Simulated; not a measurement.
## rock-salt ZrN (0 0 1) on hexagonal La2O3 (0 0 1) (film strained to the substrate, started from cuts of the bulks and a machine-learned relaxation; slabs La20O40 and N24Zr24, which can lie off the formulas)

A periodic stack without vacuum, rock-salt ZrN (0 0 1) on hexagonal La2O3 (0 0 1) (film strained to the substrate, started from cuts of the bulks and a machine-learned relaxation; slabs La20O40 and N24Zr24, which can lie off the formulas): substrate slab La20O40, film N24Zr24, surface cells [[-2, 1], [-1, -2]] and [[4, 3], [-2, 0]], film strained by +1.1 and +5.0 %, outermost planes O/O and NZr/NZr as cut, which need not be the usual terminations and can put a slab off its formula.

The start was prepared with a machine-learned potential, and the result is one local minimum, with the in-plane cell held and forces under 0.04 eV/Å; the film can end far from its bulk form.

Computed with PBE (plane waves to 420 eV, PAW). No spin–orbit coupling; the runs are not spin-polarised; PBE gaps are too small against experiment. Its k-point mesh 3×4×1, Fermi–Dirac width 0.05 eV.

* **interface area**: 67.2 Å²
* **period**: 25.06 Å
* **heights between the nearest atoms of the two slabs at the two interfaces**: -0.07 and -0.11 Å
* **O–Zr contacts across the interfaces within 1.22 times the sum of covalent radii**: 24, mean 2.04 Å
* **La–Zr contacts across the interfaces within 1.22 times the sum of covalent radii**: 21, mean 3.98 Å

```xyz
108
Lattice="10.4259 0.0000 0.0398 -2.2342 6.4494 0.0123 0.4679 -2.4988 25.0491" Properties=species:S:1:pos:R:3 pbc="T T T"
La     5.3393     3.3491     6.5670
La     8.2117     0.6611     6.5679
La     1.6047     2.0188     6.5542
La     2.4413     5.7708     6.4032
La    -1.2370     4.6291     6.5964
La     3.0587     3.7747     3.3355
La     6.0729     1.3860     3.3868
La    -0.5138     2.4067     3.5546
La     0.1639     6.4956     3.4265
La     6.8991     5.1297     3.7208
O      4.7358     5.2956     5.3167
O      7.2232     3.0903     4.9197
O      0.7983     3.9566     5.0800
O      3.9344     2.0689     4.7241
O      0.4304     0.2722     4.8821
O      5.3398     3.8587     2.3808
O      8.2450     0.7957     3.6194
O      1.5838     2.0831     2.7375
O      2.4301     6.0136     3.6632
O     -1.2625     4.5914     2.8237
O      3.3132     3.7227     0.7275
O      6.3886     0.1655     1.0835
O     -1.1665     2.5288     1.0443
O      0.0834     5.9804     0.9731
O      7.1593     5.2453     1.0536
La     5.3744     3.2281    12.6206
La     8.3018     0.7074    12.7218
La     1.5465     1.9074    12.8361
La     4.6387    -0.6791    12.7475
La    -1.2295     4.3671    12.7994
La     3.1029     3.6581     9.7087
La     6.0031     1.1302     9.6733
La    -0.6353     2.3689     9.6629
La     2.3733    -0.0874     9.7548
La     6.8919     5.0403     9.6928
O      4.6336     5.1961    11.3249
O      7.7315     2.9413    11.3215
O      0.9602     3.7890    11.3655
O      3.8248     1.7437    11.0855
O     -0.0798     0.3533    11.0953
O      5.4142     3.2974     9.0401
O      8.2128     0.6918     9.0360
O      1.5747     1.9376     8.9562
O      4.5618    -0.6005     9.2100
O     -1.2514     4.6096     9.0368
O      3.0607     3.7254     7.2754
O      6.0018     1.0777     7.1899
O     -0.6896     2.3827     7.1323
O      2.4977    -0.1205     7.1315
O      6.9587     5.0958     7.2604
O      5.3167     3.5244    15.2096
O      7.9998     0.2170    15.2645
O      1.8540     2.1603    15.5011
O      4.5592    -0.9916    15.2597
O     -1.6111     4.6419    15.3249
O      3.1782     3.5871    13.5779
O      6.0379     1.0789    12.9673
O     -0.6325     2.2588    13.4879
O      2.3959    -0.2361    12.7998
O      6.9230     4.9754    13.4732
N      1.3141    -1.5845    19.5531
N      0.3863     1.6543    19.5458
N      4.4812    -0.4940    19.5627
N      3.3802     2.7568    19.6400
N      7.6499     0.5760    19.5136
N      6.4959     3.8346    19.6536
N      8.9035     2.5345    17.4446
N      9.7774    -0.3805    17.3851
N      1.0866     3.8855    17.4684
N      2.3173     0.2963    17.4957
N      6.3649    -1.4078    17.3757
N      5.6292     1.3882    17.4122
N      1.4683    -1.2833    23.9103
N      0.4355     1.5669    23.9815
N      4.4459    -0.7378    23.8926
N      3.1271     2.9136    23.8789
N      7.6969     0.2563    23.9873
N      8.5335    -2.4892    23.9678
N      8.6212     2.6869    21.7495
N      9.7336    -0.4953    21.8625
N      1.1809     3.7920    21.7911
N      2.4944     0.6102    21.8476
N      6.5983    -1.5521    21.8328
N      5.5269     1.6370    21.7020
Zr     8.5921     2.7613    19.4895
Zr     9.6688    -0.5652    19.4552
Zr     1.3830     3.7777    19.5297
Zr     2.3820     0.6216    19.5347
Zr     6.6410    -1.6011    19.3645
Zr     5.4893     1.7941    19.4109
Zr     1.3740    -1.6186    17.1529
Zr     0.6117     1.7760    17.0599
Zr     4.4898    -0.3221    17.1791
Zr     3.2766     3.6830    15.5893
Zr     7.6393     0.7783    17.1595
Zr     6.7476     4.9183    15.4627
Zr     9.4832     2.0575    25.9140
Zr     9.7670    -0.7017    24.2701
Zr     3.4493    -2.6222    24.1386
Zr     2.6151     0.6848    24.2604
Zr     6.5746    -1.4902    24.1998
Zr     5.5858     2.4287    25.6894
Zr     1.3863    -1.6050    21.8699
Zr     0.2003     1.6639    21.9170
Zr     4.5741    -0.4038    21.8311
Zr     3.4813     2.7280    21.8860
Zr     7.6192     0.6145    21.9768
Zr     6.5112     3.6944    21.9613
```
